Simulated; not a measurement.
Si under load (space group R-3m), the program with HSE06, rigid bands. Condition of this run: uniaxial stress along [111] of -5.4 GPa (compression positive) (the target of the relaxation). Band gap 0.99 eV, N_c = 4.79e19 cm⁻³ and N_v = 1.76e19 cm⁻³ at 300 K, direction-averaged conductivity masses of 0.300 mₑ (electrons) and 0.297 mₑ (holes). Take k_BT = 0.02585 eV.

Problem. Find the intrinsic carrier density and the intrinsic Fermi level.

Solution. n_i = √(N_c N_v) exp(−E_g/2k_BT) = 2.90e19 × exp(−19.15) = 1.4e11 cm⁻³. The level lies (k_BT/2) ln(N_v/N_c) = -13 meV from mid-gap (positive towards the conduction band). Each 0.1 eV added to the gap lowers n_i by a factor of 6.9.

Problem. What built-in voltage has an abrupt junction with N_A = 1e17 and N_D = 1e17 cm⁻³, all dopants ionised?

Solution. V_bi = E_g/e − (k_BT/e) ln(N_c N_v/(N_A N_D)) = 0.99 − 0.02585 × 11.34 = 0.70 V, for the computed gap.

Problem. What thermal injection velocity √(2k_BT/πm) limits a ballistic channel?

Solution. 9.82e6 cm/s for electrons and 9.87e6 cm/s for holes, a ratio of √(m_h/m_e) = 0.995, for dilute carriers and the direction-averaged masses. Under this load electrons are lighter along [111] than across it, and holes the other way round, so in a real channel the velocities and their ratio depend on its direction.

Rigid bands with the computed gap; masses take one relaxation time for all states. Spin-orbit coupling is left out; where it splits the top of the valence band, N_v and the p-type Seebeck coefficient come out somewhat high without it. Geometry: cell and atoms relaxed with PBEsol.
